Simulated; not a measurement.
**LaAlO3: response to strain**

Start from LaAlO3 in the cubic perovskite structure (space group Pm-3m, No. 221; a = 3.8124 Å). Axes: x, y, z lie along the cube axes.

Strains are applied to the cell and any free atomic positions relax; under biaxial strain the out-of-plane vector relaxes too.

Calculations: PBE (plane waves to 420 eV, PAW, no spin-orbit coupling).

| case | gap character | smallest direct gap | shortest interatomic distance | band gap |
|---|---|---|---|---|
| base | indirect, R → Γ | 3.63 eV | 1.906 Å | 3.50 eV |
| biaxial strain −0.78 %, plane normal [001], relaxed out of plane | indirect, A → Γ | 3.52 eV | 1.891 Å | 3.34 eV |
| biaxial strain +1.30 %, plane normal [001], relaxed out of plane | indirect, A → Γ | 3.44 eV | ___ | 3.26 eV |
| biaxial strain −0.60 %, plane normal [110], relaxed out of plane | indirect, T → Γ | 3.56 eV | ___ | 3.45 eV |
| biaxial strain +2.04 %, plane normal [111], relaxed out of plane | indirect, T → Γ | 3.44 eV | 1.927 Å | 3.37 eV |
| isotropic strain −2.23 % | indirect, R → Γ | 3.67 eV | 1.864 Å | 3.62 eV |
| uniaxial strain ε_zz = −1.94 % | indirect, A → Γ | 3.49 eV | 1.869 Å | 3.34 eV |

**Question.** What belongs in the blanks?

**Answer.** 
- biaxial strain +1.30 %, plane normal [001], relaxed out of plane, shortest interatomic distance: 1.888 Å
- biaxial strain −0.60 %, plane normal [110], relaxed out of plane, shortest interatomic distance: 1.895 Å

Stability against distortions was not tested. Many cubic perovskites are stable only at high temperature; tilts and polar distortions were not tested. k-point labels follow each cell's own Brillouin zone.

The program is a quantum-chemistry and plane-wave code.
